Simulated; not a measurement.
Starting geometry of a relaxation of a model of amorphous C₆₀N₆, as a relaxation without the moments of this run left it. It is a model cell: composition and starting density were chosen by hand, and all elements were melted together.

```
CELL_PARAMETERS angstrom
      8.46541     0.13788    -0.11945
      0.13788     8.40820     0.21932
     -0.11945     0.21932     8.61308
ATOMIC_POSITIONS crystal
  C  0.41023 0.31067 0.66082
  C  0.34985 0.22313 0.27491
  C  0.10026 0.29436 0.41556
  C  0.61648 0.56494 0.88148
  C  0.82564 0.42161 0.75129
  C  0.52543 0.05271 0.62056
  C  0.25464 0.59537 0.42668
  C  0.51730 0.77756 0.03314
  C  0.23682 0.32593 0.34059
  C  0.44158 0.31602 0.15382
  C  0.23673 0.75847 0.37955
  C  0.88849 0.26643 0.74041
  C  0.48232 0.62636 0.95749
  C  0.10721 0.12963 0.47919
  C  0.36630 0.79612 0.27334
  C  0.67850 0.80387 0.00968
  C  0.65187 0.16576 0.67595
  C  0.32289 0.29557 0.01160
  C  0.66136 0.43978 0.77781
  C  0.72060 0.53027 0.33321
  C  0.25687 0.95587 0.03413
  C  0.88417 0.67429 0.85403
  C  0.16121 0.99211 0.75372
  C  0.31742 0.59343 0.93103
  C  0.96096 0.81997 0.85409
  C  0.57491 0.31370 0.71156
  C  0.82332 0.39017 0.32140
  C  0.07904 0.95059 0.09656
  C  0.04239 0.60523 0.61914
  C  0.07137 0.00784 0.38847
  C  0.04675 0.26886 0.81414
  C  0.72714 0.13937 0.21490
  C  0.96902 0.41189 0.41524
  C  0.73738 0.67325 0.91681
  C  0.44269 0.47546 0.23199
  C  0.95519 0.88905 0.00021
  C  0.30324 0.43183 0.65135
  C  0.56510 0.57546 0.29153
  C  0.80346 0.89463 0.07089
  C  0.08819 0.42109 0.86059
  C  0.20485 0.53857 0.58242
  C  0.94668 0.54916 0.48885
  C  0.79750 0.62639 0.44278
  C  0.14873 0.13966 0.84840
  C  0.51072 0.72276 0.35137
  C  0.38345 0.85356 0.12429
  C  0.00124 0.00703 0.22801
  C  0.55894 0.17099 0.20079
  C  0.25028 0.87786 0.87690
  C  0.30644 0.48069 0.32221
  C  0.24115 0.44061 0.93691
  C  0.22367 0.08306 0.61118
  C  0.12369 0.84837 0.45472
  C  0.82473 0.00248 0.19063
  C  0.59232 0.80362 0.47409
  C  0.37776 0.14652 0.62443
  C  0.95880 0.53828 0.77738
  C  0.03212 0.88003 0.72017
  C  0.26479 0.14403 0.97241
  C  0.05404 0.78640 0.59432
  N  0.82106 0.25149 0.26580
  N  0.51374 0.91824 0.54871
  N  0.45177 0.09894 0.29598
  N  0.24995 0.72692 0.86469
  N  0.74169 0.75050 0.51476
  N  0.80724 0.13765 0.70413
```

Level of theory: PBE-D3(BJ), scalar-relativistic without spin-orbit coupling (plane waves to 420 eV, PAW). Sampling: one k-point at (1/4, 1/4, 1/4); Fermi-Dirac width 0.01 eV; collinear spin, started from moments on atoms (at the end a net moment of 0.0 μB, with unpaired spins of both signs, a broken-symmetry state; no other order was tried). The cell may change its volume and shape.

Neighbours within C-C 1.78 Å, C-N 1.58 Å, N-N 1.70 Å count as bonded. Two cations that share two anions don't count as bonded, nor two that share one unless they lie closer than C-C 1.63 Å.

What does the relaxation do?

The energy falls by 0 meV/atom in 6 steps, and the largest force component goes from 0.15 to 0.016 eV/Å. Self-consistency was reached. The volume changes by +0.1 %, to 612.9 Å³ (the energy change holds a step of up to some meV/atom where a fresh plane-wave basis is taken at the new cell). Stress components of up to 0.0 GPa stay. Mean coordination at one set of cut-offs (metal atoms count anions alone where O, N, F or Cl are present): C 3.07 to 3.07, N 2.00 to 2.00.

The atoms hardly move: apart from the cell's own change and a common shift, the largest displacement is about 0.03 Å (C1).
